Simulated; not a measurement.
Pair distribution function (Ga-Sb) of GaSb (zinc blende), cell Ga32Sb32, begun in the crystal structure, held near 7 GPa, above the pressure where another phase becomes the stable one in the real material [in the run: it stayed crystalline; mean temperature 310 K (target 300 K); density 5.94 g/cm³, volume -6 % from the start crystal's; Γ point only, which a denser mesh shifts by -0.2 GPa in pressure and 0.05 eV/Å in forces], from MD at 310 K. These are PBE (plane waves, PAW) values and carry that method's errors. Volume per atom 26.78 Å³, mean pressure 6.9 GPa.

```
r (Å) | g(r)
     1.66 |  0.00
     1.70 |  0.00
     1.74 |  0.00
     1.78 |  0.00
     1.82 |  0.00
     1.86 |  0.00
     1.90 |  0.00
     1.94 |  0.00
     1.98 |  0.00
     2.02 |  0.00
     2.06 |  0.00
     2.10 |  0.00
     2.14 |  0.00
     2.18 |  0.00
     2.22 |  0.00
     2.26 |  0.00
     2.30 |  0.00
     2.34 |  0.00
     2.38 |  0.01
     2.42 |  0.16
     2.46 | ## 1.04
     2.50 | ######## 4.47
     2.54 | #################### 10.7
     2.58 | ############################## 15.8
     2.62 | ############################ 15.0
     2.66 | ################## 9.33
     2.70 | ######## 4.26
     2.74 | ### 1.61
     2.78 | # 0.46
     2.82 |  0.11
     2.86 |  0.02
     2.90 |  0.00
     2.94 |  0.00
     2.98 |  0.00
     3.02 |  0.00
     3.06 |  0.00
     3.10 |  0.00
     3.14 |  0.00
     3.18 |  0.00
     3.22 |  0.00
     3.26 |  0.00
     3.30 |  0.00
     3.34 |  0.00
     3.38 |  0.00
     3.42 |  0.00
     3.46 |  0.00
     3.50 |  0.00
     3.54 |  0.00
     3.58 |  0.00
     3.62 |  0.00
     3.66 |  0.00
     3.70 |  0.00
     3.74 |  0.00
     3.78 |  0.00
     3.82 |  0.00
     3.86 |  0.00
     3.90 |  0.00
     3.94 |  0.00
     3.98 |  0.00
     4.02 |  0.00
     4.06 |  0.00
     4.10 |  0.00
     4.14 |  0.01
     4.18 |  0.00
     4.22 |  0.01
     4.26 |  0.00
     4.30 |  0.02
     4.34 |  0.03
     4.38 |  0.07
     4.42 |  0.11
     4.46 |  0.18
     4.50 | # 0.30
     4.54 | # 0.47
     4.58 | # 0.70
     4.62 | ## 0.98
     4.66 | ### 1.42
     4.70 | ### 1.82
     4.74 | #### 2.33
     4.78 | ##### 2.74
     4.82 | ###### 3.35
     4.86 | ####### 3.79
     4.90 | ######## 4.06
     4.94 | ######## 4.19
     4.98 | ######## 4.14
     5.02 | ######## 4.11
     5.06 | ####### 3.67
     5.10 | ###### 3.28
     5.14 | ##### 2.76
     5.18 | #### 2.18
     5.22 | ### 1.69
```

Problem. From the above, determine where the first shell ends and the number of neighbours in it.

Solution. g is nil from 2.9 to 4.1 Å, so any cut there serves; 4.0 Sb round each Ga and 4.0 Ga round each Sb in the shell, from n = 4πρ∫r²g(r)dr, with ρ the number density of the neighbouring element alone, half that of all atoms.
